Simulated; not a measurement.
**Antifluorite K₂O: smallest direct gap on the k points sampled by level of theory**

No measured value is used here.

```tsv
level (code)	value (eV)
LDA	2.10
BLYP	[?]
PBE	2.24
r²SCAN	2.59
HSE06	3.47
PBE0	[?]
Hartree–Fock	10.49
```

### Question
Complete the blanks.

### Answer

- BLYP, value (eV): 2.35
- PBE0, value (eV): 4.19

Computed values are for a static lattice.  Values are at the measured cell. Cutoffs and k meshes differ between the levels. The program's density-functional and Hartree–Fock values are scalar-relativistic unless marked +SOC, with PAW data made under PBE.
